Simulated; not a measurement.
Structure of amorphous Ti20O37N2 (periodic cell): The frame is taken from the quench, at a set temperature of 300 K (mean kinetic temperature of the stretch 358 K), run with the CHGNet potential and a short-range wall. O and N atoms were pushed apart under 1.9 Å during the dynamics, to hinder bonds among them. The volume is set by the preparation, not predicted. It is a model cell: composition and starting density were chosen by hand, and all elements were melted together. Levels lie close to the Fermi energy in this frame, and no moments were tried. The stretch lasted under a few ps.

```xyz
59
Lattice="8.9940 0.0000 0.0000 0.0000 8.9940 0.0000 0.0000 0.0000 8.9940" Properties=species:S:1:pos:R:3 pbc="T T T"
Ti     4.8373     8.4461     8.7724
Ti     3.3924     7.0780     6.3570
Ti     4.1358     0.7866     5.4406
Ti     1.0216     2.0805     0.4457
Ti     0.8129     5.5876     3.1082
Ti     0.4169     4.7360     7.0001
Ti     4.8505     3.9260     5.5742
Ti     5.4540     5.5472     8.2364
Ti     1.1545     0.3862     4.0738
Ti     0.2666     7.9044     7.6274
Ti     1.9724     8.6115     1.3493
Ti     8.2707     3.2858     4.6454
Ti     4.6580     4.2014     2.3299
Ti     7.0830     2.1117     7.4911
Ti     7.9472     4.1022     1.2167
Ti     6.5996     7.1498     2.6882
Ti     4.2345     2.7816     8.5209
Ti     2.2379     5.5636     0.1754
Ti     5.3686     1.3152     2.0777
Ti     7.5586     0.0552     5.4341
O      3.6709     7.9770     4.8041
O      8.0700     2.5545     0.2040
O      6.7400     7.6937     4.4425
O      2.4238     2.6229     8.3855
O      4.1787     4.6466     0.3176
O      6.6160     4.0203     4.8877
O      1.3226     7.8520     2.9231
O      6.2784     1.4470     5.9803
O      2.4882     1.4063     4.7648
O      0.6316     4.5160     0.0361
O      2.1460     5.2424     7.1686
O      1.2956     7.1232     0.3277
O      4.7301     5.6331     6.3848
O      8.1405     6.3343     2.3163
O      5.5493     1.3663     8.8228
O      4.9248     0.9068     3.7404
O      8.5683     3.0422     6.5490
O      7.7134     0.1636     7.3567
O      5.9005     3.7427     7.5863
O      8.4563     1.3726     4.2614
O      3.9877     2.5211     1.5198
O      4.0280     8.9271     7.0838
O      3.7888     8.9132     1.3200
O      1.0690     0.3775     8.7853
O      3.7229     6.8923     8.5326
O      0.5375     4.8740     4.9045
O      6.7123     5.2162     0.5697
O      6.3657     8.6334     1.5347
O      3.8928     4.0863     3.9814
O      6.0838     7.3024     8.1844
O      2.2227     5.0947     2.0809
O      6.3132     3.1565     2.3420
O      4.0711     2.5230     6.4842
O      5.2560     5.9708     2.5629
O      8.4748     6.2660     7.3084
O      8.9358     3.8325     2.8698
O      1.5058     1.3563     2.0481
N      1.5727     7.7868     6.3380
N      0.2933     8.2980     5.3716
```

The numbers are results of PBE, scalar-relativistic without spin-orbit coupling (plane waves to 420 eV, PAW), not measurements. Sampling: the zone centre alone; Fermi-Dirac width 0.02 eV; no spin polarisation. One k-point is coarse where levels lie close to the Fermi energy, as here: forces can move by some tenths of an eV/Å on a denser mesh.

Task: What static pressure (without the ions' kinetic part) does the frame have on this sampling and cutoff?

Result: 4.4 kbar

Task: List the forces that the calculation returns.

Result: 
```csv
atom,Fx,Fy,Fz
Ti1,1.26,-0.11,-0.41
Ti2,-0.74,1.62,-0.31
Ti3,-1.04,0.38,-1.35
Ti4,0.14,0.17,-0.57
Ti5,-1.36,0.40,0.78
Ti6,-0.03,1.50,-0.45
Ti7,1.04,0.84,-0.29
Ti8,0.22,1.61,-0.18
Ti9,0.22,0.96,0.13
Ti10,-0.59,0.79,-0.36
Ti11,0.41,0.15,0.40
Ti12,-0.85,1.01,-0.64
Ti13,0.43,0.50,0.48
Ti14,-0.69,-0.92,0.48
Ti15,-1.06,0.83,0.61
Ti16,-0.66,0.92,0.47
Ti17,0.27,0.09,-0.18
Ti18,0.73,-0.21,-0.21
Ti19,0.31,-0.36,0.01
Ti20,-0.16,-0.71,-0.84
O21,0.20,-0.73,1.18
O22,0.73,-0.80,0.38
O23,0.11,0.75,0.11
O24,-0.44,-0.06,0.56
O25,-1.05,-0.81,0.13
O26,0.41,-0.54,-0.11
O27,0.42,-0.47,-0.10
O28,-0.57,-0.02,-0.55
O29,-0.51,-0.87,0.16
O30,-0.74,-0.75,0.20
O31,0.71,0.16,0.40
O32,-0.30,-0.77,-0.22
O33,-0.35,-0.36,-0.57
O34,2.32,-1.47,0.52
O35,-0.46,0.71,-0.55
O36,1.03,0.89,-1.07
O37,0.12,-0.03,0.46
O38,1.26,0.33,0.16
O39,0.16,-0.60,0.10
O40,-0.19,0.66,-0.42
O41,0.34,0.10,0.04
O42,0.27,-1.03,0.94
O43,-0.41,-0.19,0.02
O44,-0.48,0.84,-0.19
O45,-0.42,-0.80,-0.14
O46,0.05,0.06,0.64
O47,0.65,-0.65,-0.36
O48,-0.69,0.57,0.75
O49,0.79,-0.49,0.70
O50,0.17,-0.29,-0.08
O51,0.19,0.65,-0.51
O52,-0.70,-0.45,-0.57
O53,-0.25,0.21,-0.27
O54,-0.54,-0.50,-0.03
O55,-0.07,-1.39,-0.22
O56,-0.34,-0.19,-1.01
O57,-0.53,-0.11,0.32
N58,-1.78,0.35,-0.82
N59,3.02,-1.39,2.48
```
(forces in eV/Å)
